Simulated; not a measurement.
Results of dielectric-dependent PBEsol hybrid (plane waves, PAW) for Ca2BeN2 (model structure, started from the Ca2ZnN2 type, I4/mmm, No. 139, 5 atoms in the cell).

Settings: plane-wave cutoff 460 eV, 8×8×8 k mesh, Fermi–Dirac smearing 0.01 eV, exact-exchange fraction 0.176 as found, scalar-relativistic PAW data made under PBE.

The cell is the one relaxed with PBEsol. Conventional cell: a = 3.5161 Å, b = 3.5161 Å, c = 11.4604 Å, α = 90.00°, β = 90.00°, γ = 90.00°.

```xyz
5
Lattice="-1.7580 1.7580 5.7302 1.7580 -1.7580 5.7302 1.7580 1.7580 -5.7302" Properties=species:S:1:pos:R:3 pbc="T T T"
Ca     0.0000     0.0000     7.5127
Ca     0.0000     0.0000     3.9477
Be     0.0000     0.0000     0.0000
N      0.0000     0.0000     9.9207
N      0.0000     0.0000     1.5397
```

### Question
List the 17 lowest band energies at Γ above −25 eV (eV, relative to the valence band maximum), grouping those that round alike.

### Answer
At Γ: -21.58, -21.17, -21.10 (×2), -20.94 (×2), -13.86, -13.47, -3.60, -2.25, -0.95 (×2), -0.08 (×2), 2.15, 3.89, 5.10.

Note: the run warned that its exchange threshold was loose for the stress; the relaxation could raise the start's symmetry but not lower it, so the cell can be a saddle point; cell and atoms aren't relaxed at this level (largest force component 0.25 eV/Å, pressure -0.6 GPa).

A model structure was made by putting elements into a prototype or built by hand; it is no filed structure, need not be a known phase, and can be a saddle point held by its symmetry.
